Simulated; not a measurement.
Base system: TaN in the rock salt structure (space group Fm-3m, No. 225; a = 4.418 Å; relaxed with 0.1 eV smearing). Axes: x, y, z lie along the cube axes.

Calculations: PBE (plane waves to 420 eV, PAW, scalar-relativistic without spin-orbit coupling).

Modification: tensor shear ε_yz = +1.87 % (engineering shear γ = 0.0374), atoms relaxed at fixed cell.

### Question
Predict the stress tensor and what it implies for the stiffness.

### Answer
Stress of the strained cell less that of the base (GPa, compression positive):
```
   -0.1     0.0     0.0
    0.0     0.3    -2.2
    0.0    -2.2     0.3
```

Then −Δσ/γ with γ = 2ε = 0.0374 gives secant stiffness values (nonlinear terms included at this strain): C44 ≈ 59 GPa.

No phonon test of stability was made. All final runs are without spin polarisation. This is not the structure that TaN has at room temperature and ambient pressure.

The program is an electronic-structure code.
